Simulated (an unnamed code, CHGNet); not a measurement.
## Equilibrium lattice constant a of spinel MgAl2O4: levels of theory against measurement

Reference value: 8.074 Å (measured, 0 K, fit to 77–300 K taken to 0 K; as tabulated in Grimes and Al-Ajaj (1992), doi:10.1088/0953-8984/4/30/004).

Question: What do CHGNet-r²SCAN, LDA, PBE, PBE-D4, r²SCAN-D4 give, and how far is each from the reference?

Answer: 
```tsv
level (code)	value (Å)	difference (%)
CHGNet-r²SCAN	8.079	+0.06
LDA (unnamed code)	8.023	-0.63
PBE (unnamed code)	8.169	+1.18
PBE-D4 (unnamed code)	8.112	+0.47
r²SCAN-D4 (unnamed code)	8.064	-0.12
```

Once the reference is moved by up to 0.33 % (a margin picked here for doubts on the reference and the settings, and for temperature and zero-point motion) and values within 0.10 % count as equal, the nearest can be CHGNet-r²SCAN (+0.06 %), r²SCAN-D4 (-0.12 %), PBE-D4 (+0.47 %) or LDA (-0.63 %). Within 2 %: CHGNet-r²SCAN, LDA, PBE, PBE-D4, r²SCAN-D4.

The measured value isn't corrected to a static lattice, so vibrations enter the comparison. A static lattice is as a rule a little smaller than the measured one.  r²SCAN-D4: a distance lies near a switch of the dispersion term, which can move the cell. Cutoffs differ between the levels. The unnamed code's density-functional and Hartree–Fock values are scalar-relativistic unless marked +SOC, with PAW data made under PBE.

Machine-learned potentials (CHGNet-r²SCAN) are trained on DFT data: a solid inside that data is no test of them.

Differences are worked out from the printed values.

The unnamed code is a first-principles code.
